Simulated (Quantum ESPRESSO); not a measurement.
Input and output of a self-consistent single point for Zr3GeMo8 (R3m, 12 atoms in the cell) (Quantum ESPRESSO)

Method: LDA (PZ), GBRV 1.5 ultrasoft (LDA) pseudopotentials (plane waves; Quantum ESPRESSO).

This input was run:

```fortran
&control
   calculation = 'scf'
   prefix = 'pwscf'
   outdir = './out'
   pseudo_dir = './'
   verbosity = 'high'
   tprnfor = .true.
   tstress = .true.
/
&system
   ibrav = 5
   A = 9.2254584458
   cosAB = 0.831407840013
   nat = 12
   ntyp = 3
   ecutwfc = 50
   ecutrho = 400
   occupations = 'smearing'
   smearing = 'gaussian'
   degauss = 0.0073499
/
&electrons
   conv_thr = 1e-10
   mixing_beta = 0.4
/
ATOMIC_SPECIES
Zr    91.2240  zr_lda_v1.uspp.F.UPF
Ge    72.6300  ge_lda_v1.4.uspp.F.UPF
Mo    95.9500  mo_lda_v1.uspp.F.UPF
ATOMIC_POSITIONS crystal
Zr    0.6251430000    0.6251430000    0.6251430000
Zr    0.0017300000    0.0017300000    0.0017300000
Zr    0.4986530000    0.4986530000    0.4986530000
Ge    0.1252100000    0.1252100000    0.1252100000
Mo    0.0647600000    0.5630050000    0.5630050000
Mo    0.5630050000    0.0647600000    0.5630050000
Mo    0.5630050000    0.5630050000    0.0647600000
Mo    0.5595700000    0.0619750000    0.0619750000
Mo    0.0619750000    0.5595700000    0.0619750000
Mo    0.0619750000    0.0619750000    0.5595700000
Mo    0.8129770000    0.8129770000    0.8129770000
Mo    0.3119800000    0.3119800000    0.3119800000
K_POINTS automatic
4 4 4  0 0 0
```

Output (repeated stretches shortened):

```
     G-vector sticks info
     --------------------
     sticks:   dense  smooth     PW     G-vecs:    dense   smooth      PW
     Sum        5379    2685    785               196881    69619   10971

     bravais-lattice index     =            5
     lattice parameter (alat)  =      17.4336  a.u.
     unit-cell volume          =    1457.7008 (a.u.)^3
     number of atoms/cell      =           12
     number of atomic types    =            3
     number of electrons       =       162.00
     number of Kohn-Sham states=           97
     kinetic-energy cutoff     =      50.0000  Ry
     charge density cutoff     =     400.0000  Ry
     scf convergence threshold =      1.0E-10
     mixing beta               =       0.4000
     number of iterations used =            8  plain     mixing
     Exchange-correlation= SLA  PZ   NOGX NOGC
                           (   1   1   0   0   0   0   0)

     crystal axes: (cart. coord. in units of alat)
               a(1) = (   0.290338  -0.167627   0.942128 )
               a(2) = (   0.000000   0.335253   0.942128 )
               a(3) = (  -0.290338  -0.167627   0.942128 )

     reciprocal axes: (cart. coord. in units 2 pi/alat)
               b(1) = (  1.722132 -0.994273  0.353809 )
               b(2) = (  0.000000  1.988546  0.353809 )
               b(3) = ( -1.722132 -0.994273  0.353809 )

     ./zr_lda_v1.uspp.F.UPF
     Pseudo is Ultrasoft + core correction, Zval = 12.0
     Using radial grid of  887 points,  6 beta functions with:
     Q(r) pseudized with  6 coefficients,  rinner =    1.200   1.200   1.200
                                                       1.200   1.200

     ./ge_lda_v1.4.uspp.F.UPF
     Pseudo is Ultrasoft + core correction, Zval = 14.0
     Using radial grid of  873 points,  6 beta functions with:
     Q(r) pseudized with  8 coefficients,  rinner =    1.400   1.400   1.400
                                                       1.400   1.400

   [... lines left out ...]
        k(    2) = (  -0.4305329  -0.2485683   0.0884522), wk =   0.1875000
        k(    3) = (   0.8610658   0.4971365  -0.1769045), wk =   0.0937500
        k(    4) = (  -0.4305329   0.2485683   0.1769045), wk =   0.1875000
        k(    5) = (   0.8610658   0.9942731  -0.0884522), wk =   0.3750000
        k(    6) = (   0.4305329   0.7457048   0.0000000), wk =   0.1875000
        k(    7) = (   0.8610658  -0.4971365  -0.3538090), wk =   0.0937500
        k(    8) = (   0.0000000   0.0000000   0.2653567), wk =   0.0625000
        k(    9) = (   1.2915986   0.7457048   0.0000000), wk =   0.1875000
        k(   10) = (   0.8610658   0.4971365   0.0884522), wk =   0.1875000
        k(   11) = (   1.2915986  -0.7457048  -0.2653567), wk =   0.1875000
        k(   12) = (   0.8610658  -0.9942731  -0.1769045), wk =   0.1875000
        k(   13) = (   0.0000000   0.0000000  -0.5307134), wk =   0.0312500

     Dense  grid:   196881 G-vectors     FFT dimensions: ( 120, 120, 120)

     Smooth grid:    69619 G-vectors     FFT dimensions: (  80,  80,  80)

     Initial potential from superposition of free atoms

     starting charge     161.9871, renormalised to     162.0000

     negative rho (up, down):  1.796E-01 0.000E+00
     Self-consistent Calculation

     iteration #  1     ecut=    50.00 Ry     beta= 0.40
     Davidson diagonalization with overlap

---- Real-time Memory Report at c_bands before calling an iterative solver
           735 MiB given to the printing process from OS
           414 MiB allocation reported by mallinfo(arena+hblkhd)
------------------
     ethr =  1.00E-02,  avg # of iterations =  2.0

     Threshold (ethr) on eigenvalues was too large:
     Diagonalizing with lowered threshold

     Davidson diagonalization with overlap

---- Real-time Memory Report at c_bands before calling an iterative solver
           969 MiB given to the printing process from OS
           431 MiB allocation reported by mallinfo(arena+hblkhd)
------------------
     ethr =  7.87E-04,  avg # of iterations =  1.2

     negative rho (up, down):  1.820E-01 0.000E+00

     total energy              =   -1626.54543009 Ry
     estimated scf accuracy    <       1.28740649 Ry

     iteration #  2     ecut=    50.00 Ry     beta= 0.40
     Davidson diagonalization with overlap

   [... lines left out ...]
     estimated scf accuracy    <       4.35502992 Ry

   [... 16 blocks of this kind left out ...]

     iteration # 20     ecut=    50.00 Ry     beta= 0.40
     Davidson diagonalization with overlap

---- Real-time Memory Report at c_bands before calling an iterative solver
           989 MiB given to the printing process from OS
           459 MiB allocation reported by mallinfo(arena+hblkhd)
------------------
     ethr =  2.65E-13,  avg # of iterations =  3.2

     negative rho (up, down):  1.853E-01 0.000E+00

     total energy              =   -1626.94460237 Ry
     estimated scf accuracy    <          2.5E-10 Ry

     iteration # 21     ecut=    50.00 Ry     beta= 0.40
     Davidson diagonalization with overlap

---- Real-time Memory Report at c_bands before calling an iterative solver
           989 MiB given to the printing process from OS
           459 MiB allocation reported by mallinfo(arena+hblkhd)
------------------
     ethr =  1.52E-13,  avg # of iterations =  1.9

     negative rho (up, down):  1.853E-01 0.000E+00
     End of self-consistent calculation

          k = 0.0000 0.0000 0.0000 (  8671 PWs)   bands (ev):

   -43.3953 -43.3220 -43.1746 -43.1118 -43.1118 -43.1059 -43.1059 -43.0927
   -31.1406 -31.0483 -30.9852 -18.6129 -18.2782 -17.8215 -17.8215 -17.8121
   -17.7054 -17.7054 -17.5624 -17.5624 -17.4636 -17.4541 -17.3106 -17.3106
   -17.2693 -17.2693 -16.9786 -16.9215 -16.9215 -16.9129 -16.7722 -16.7722
   -16.7285 -16.7285 -16.7156  -9.2933  -9.2933  -9.2798  -9.1588  -9.0940
    -9.0940  -9.0473  -9.0473  -9.0159  -7.4338  -7.4338  -7.4293  -7.4293
    -7.4285   8.0979  11.3775  12.2540  12.4271  12.9306  13.3020  13.3020
    13.4119  13.5541  13.5541  13.8070  14.1510  14.1510  14.4031  14.7576
    14.7576  15.0680  15.0680  15.6527  15.6527  15.8957  15.9643  15.9643
    16.1549  16.1549  16.4350  17.0451  17.1894  17.1894  17.3601  17.4159
    17.4159  18.2281  18.2281  18.3981  18.5081  18.5081  18.6438  18.6438
    18.7646  18.9806  19.0051  19.0051  19.3086  19.3188  19.3188  19.4670
    19.4671

     occupation numbers
     1.0000   1.0000   1.0000   1.0000   1.0000   1.0000   1.0000   1.0000
     1.0000   1.0000   1.0000   1.0000   1.0000   1.0000   1.0000   1.0000
     1.0000   1.0000   1.0000   1.0000   1.0000   1.0000   1.0000   1.0000
     1.0000   1.0000   1.0000   1.0000   1.0000   1.0000   1.0000   1.0000
     1.0000   1.0000   1.0000   1.0000   1.0000   1.0000   1.0000   1.0000
     1.0000   1.0000   1.0000   1.0000   1.0000   1.0000   1.0000   1.0000
     1.0000   1.0000   1.0000   1.0000   1.0000   1.0000   1.0000   1.0000
     1.0000   1.0000   1.0000   1.0000   1.0000   1.0000   1.0000   1.0000
     1.0000   1.0000   1.0000   1.0000   1.0000   1.0000   1.0000   1.0000
     1.0000   1.0000   1.0000   0.9997   0.9198   0.9198   0.1563   0.0360
     0.0360   0.0000   0.0000   0.0000   0.0000   0.0000   0.0000   0.0000
     0.0000   0.0000   0.0000   0.0000   0.0000   0.0000   0.0000   0.0000
     0.0000

          k =-0.4305-0.2486 0.0885 (  8729 PWs)   bands (ev):

   -43.3672 -43.2985 -43.2015 -43.1374 -43.1137 -43.1119 -43.1060 -43.0860
   [... lines left out ...]
     the Fermi energy is    17.2887 ev
!    total energy              =   -1626.94460237 Ry
   [... lines left out ...]

     Forces acting on atoms (cartesian axes, Ry/au):

     atom    1 type  1   force =     0.00000000    0.00000000    0.00123346
     atom    2 type  1   force =    -0.00000000    0.00000000   -0.00233603
     atom    3 type  1   force =     0.00000000    0.00000000    0.00013522
     atom    4 type  2   force =     0.00000000   -0.00000000    0.00328972
     atom    5 type  3   force =     0.00110997   -0.00064084   -0.00325437
     atom    6 type  3   force =     0.00000000    0.00128169   -0.00325437
     atom    7 type  3   force =    -0.00110997   -0.00064084   -0.00325437
     atom    8 type  3   force =     0.00146393   -0.00084520    0.00168193
     atom    9 type  3   force =    -0.00000000    0.00169040    0.00168193
     atom   10 type  3   force =    -0.00146393   -0.00084520    0.00168193
     atom   11 type  3   force =     0.00000000    0.00000000    0.00457633
     atom   12 type  3   force =     0.00000000    0.00000000   -0.00218135

     Total force =     0.009863     Total SCF correction =     0.000022

     negative rho (up, down):  1.853E-01 0.000E+00
          total   stress  (Ry/bohr**3)                   (kbar)     P=     -113.65
  -0.00078635   0.00000000  -0.00000000         -115.68        0.00       -0.00
   0.00000000  -0.00078635  -0.00000000            0.00     -115.68       -0.00
   0.00000000  -0.00000000  -0.00074508            0.00       -0.00     -109.61

   JOB DONE.
```

The run converged in 21 iterations.

The starting cell comes from a database of computed structures (which also holds hypothetical and non-ambient phases and stackings), without a prior relaxation at this level. Spin polarisation is off. With a pressure of about -11 GPa the cell is away from its equilibrium volume at this level.

Cost on one core of a shared machine: roughly 30 min.
